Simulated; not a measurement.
We consider YOF (R-3m, No. 166, 6 atoms in the cell; start mp-3637), described by PBEsol (PAW).

Numerical settings: plane-wave cutoff 520 eV, 10×10×10 k mesh, Fermi–Dirac smearing 0.01 eV, scalar-relativistic PAW data made under PBE.

Cell (relaxed at this level):

```yaml
crystal:
  lattice:
    - [1.88711, 1.08952, 6.27275]
    - [-1.88711, 1.08952, 6.27275]
    - [0.00000, -2.17905, 6.27275]
  atoms:
    - { symbol: Y, position: [0.74127, 0.74127, 0.74127] }
    - { symbol: Y, position: [0.25873, 0.25873, 0.25873] }
    - { symbol: O, position: [0.62152, 0.62152, 0.62152] }
    - { symbol: O, position: [0.37848, 0.37848, 0.37848] }
    - { symbol: F, position: [0.13015, 0.13015, 0.13015] }
    - { symbol: F, position: [0.86985, 0.86985, 0.86985] }
```

Q: What does this level give for the band gap and direct gap at Γ?

A: 
- band gap: 4.96 eV
- direct gap at Γ: 5.69 eV

Spin–orbit coupling is not included.

It cost very roughly 25 core-seconds of CPU time.

A start named mp-… is a Materials Project structure, which need not be a measured phase.
